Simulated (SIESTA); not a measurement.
SIESTA run on BAs (P1, 2 atoms in the cell): self-consistent single point.

Method of the run: GGA PBE, numerical atomic orbitals TZP, PseudoDojo PBE standard norm-conserving potentials (rewritten from UPF to PSML) run with SIESTA.

The change in words: lattice scaled by 0.98. Reference geometry:
```
CELL_PARAMETERS angstrom
      0.00000     2.40963     2.40963
      2.40963     0.00000     2.40963
      2.40963     2.40963     0.00000
ATOMIC_POSITIONS crystal
  B  0.25612 0.24935 0.24682
  As 0.99388 0.00064 0.00318
```

Reference input (self-consistent single point, DFT, GGA PBE, numerical atomic orbitals TZP, PseudoDojo PBE standard norm-conserving potentials (rewritten from UPF to PSML)): XC.functional = GGA; XC.authors = PBE; potentials = PseudoDojo PBE standard; PAO.BasisSize = TZP; PAO.EnergyShift = 0.01 Ry; MeshCutoff = 400 Ry; kgrid.MonkhorstPack = 9 9 9; OccupationFunction = FD; ElectronicTemperature = 10 K; MaxSCFIterations = 150; SCF.Mixer.Method = Pulay; SCF.Mixer.Weight = 0.2. This run's input differs from it in these lines:

```diff
@@ -12,5 +12,5 @@
 %block LatticeVectors
-     0.000000000    2.409625000    2.409625000
-     2.409625000    0.000000000    2.409625000
-     2.409625000    2.409625000    0.000000000
+     0.000000000    2.361433000    2.361433000
+     2.361433000    0.000000000    2.361433000
+     2.361433000    2.361433000    0.000000000
 %endblock LatticeVectors
@@ -18,4 +18,4 @@
 %block AtomicCoordinatesAndAtomicSpecies
-     1.195593275    1.211896798    1.218007607  1
-     0.009219225   -0.007084298   -0.013195107  2
+     1.171681657    1.187659113    1.193647707  1
+     0.009034843   -0.006942613   -0.012931207  2
 %endblock AtomicCoordinatesAndAtomicSpecies
```

Output (repeated stretches shortened):

```
        iscf     Eharris(eV)        E_KS(eV)     FreeEng(eV)     dDmax    Ef(eV) dHmax(eV)
   scf:    1    -2959.866577    -2964.269230    -2964.269230  1.741044 -2.995890  3.701421
   scf:    2    -2965.304850    -2964.836498    -2964.836498  0.056357 -3.522244  2.092638
   scf:    3    -2965.155807    -2965.060527    -2965.060527  0.069950 -3.191626  0.156574
   scf:    4    -2965.060217    -2965.060494    -2965.060494  0.025310 -3.343654  0.079890
   scf:    5    -2965.061465    -2965.061169    -2965.061169  0.004768 -3.329052  0.001340
   scf:    6    -2965.061170    -2965.061169    -2965.061169  0.000231 -3.328903  0.000648
   scf:    7    -2965.061169    -2965.061169    -2965.061169  0.000120 -3.329612  0.001980
   scf:    8    -2965.061170    -2965.061169    -2965.061169  0.000090 -3.328952  0.000132
SCF Convergence by DM+H criterion
max |DM_out - DM_in|         :     0.0000898195
max |H_out - H_in|      (eV) :     0.0001320144
SCF cycle converged after 8 iterations

Using DM_out to compute the final energy and forces

siesta: E_KS(eV) =            -2965.0612

siesta: E_KS - E_eggbox =     -2965.0612

siesta: Atomic forces (eV/Ang):
     1    0.354734   -0.284231   -0.497571
     2   -0.355263    0.285261    0.497769
   Tot   -0.000528    0.001030    0.000198
   Max    0.497769
   Res    0.389350    sqrt( Sum f_i^2 / 3N )
   Max    0.497769    constrained

Stress tensor Voigt[x,y,z,yz,xz,xy] (kbar):      -98.42      -98.61      -97.83      -12.03        8.48       15.57
(Free)E + p*V (eV/cell)    -2963.4456
Target enthalpy (eV/cell)    -2965.0612

siesta: Program's energy decomposition (eV):
siesta: FreeEng =     -2965.061169

   [... lines left out ...]
siesta: Cell volume =         26.336429 Ang**3
siesta:          98.28355284        108.98844623  kBar
   [... lines left out ...]
   2 14.554   0.645  -0.024   0.661   0.954   0.954   0.954   0.374   0.374
              0.374  -0.316  -0.315  -0.315   1.998   1.998   2.006   1.998

              2.006   0.029   0.029   0.070   0.029   0.070

mulliken: Qtot =       18.000

Mulliken Atomic Populations:
Atom #   charge [q] valence [e]  Species
     1    -0.446417    3.446417  B
     2     0.446417   14.553583  As
 Total    -0.000000
```

The run converged in 8 iterations. Against the reference run the free energy rises by 26.4 meV/atom, the pressure goes from 0.85 to 9.83 GPa, the largest force goes from 0.597 to 0.675 eV/Å and the gap on the mesh goes from 1.279 to 1.229 eV.

The starting cell comes from a database of computed structures (which also holds hypothetical and non-ambient phases and stackings), without a prior relaxation at this level. Its atoms were displaced at random from the sites of space group no. 216. For this run, on top of that: lattice scaled by 0.98. Values carry the incompleteness of an atom-centred basis. With a pressure of about 10 GPa the cell is away from its equilibrium volume at this level.
